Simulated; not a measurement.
Reference: C3N4 (P-6m2), PBEsol+D3BJ, rigid bands (plane waves, PAW, scalar-relativistic); axes and stresses refer to this cell.

```yaml
crystal:
  lattice:
    - [7.09008, 0.00000, 0.00000]
    - [-3.54504, 6.14019, 0.00000]
    - [0.00000, 0.00000, 3.58145]
  atoms:
    - { symbol: C, position: [0.78576, 0.21424, 0.00000] }
    - { symbol: C, position: [0.42848, 0.21424, 0.00000] }
    - { symbol: C, position: [0.78576, 0.57152, 0.00000] }
    - { symbol: C, position: [0.77348, 0.88674, 0.00000] }
    - { symbol: C, position: [0.11326, 0.22652, 0.00000] }
    - { symbol: C, position: [0.11326, 0.88674, 0.00000] }
    - { symbol: N, position: [0.66667, 0.33333, 0.00000] }
    - { symbol: N, position: [0.66936, 0.99823, 0.00000] }
    - { symbol: N, position: [0.32887, 0.33064, 0.00000] }
    - { symbol: N, position: [0.00177, 0.67113, 0.00000] }
    - { symbol: N, position: [0.00177, 0.33064, 0.00000] }
    - { symbol: N, position: [0.66936, 0.67113, 0.00000] }
    - { symbol: N, position: [0.32887, 0.99823, 0.00000] }
    - { symbol: N, position: [0.00000, 0.00000, 0.00000] }
```

- electron mass along x = 1.17 mₑ
- hole mass along z = 32 mₑ
- Seebeck coefficient, p-type 1e19 cm⁻³ = 558 μV/K

**Question.** Change: functional r2SCAN on the same cell. What happens to electron mass along x, hole mass along z, Seebeck coefficient, p-type 1e19 cm⁻³?

**Answer.** electron mass along x moves little, to 1.14 mₑ; hole mass along z moves little, to 32 mₑ; Seebeck coefficient, p-type 1e19 cm⁻³ goes up to 604 μV/K.

Masses are for dilute carriers at 300 K, harmonic means over directions unless an axis is named. Seebeck coefficients are for the stated density at 300 K, with one relaxation time for all states and whether or not that doping can be reached. Spin-orbit coupling is left out unless a row names it. 

Computed structure with no diffraction record at hand here (it may be known, metastable or hypothetical): C3N4 (P-6m2). PBEsol with a dispersion correction tends to overbind, so the cell can be several per cent short, in bad cases over ten, which usually narrows a gap: C3N4 (P-6m2).
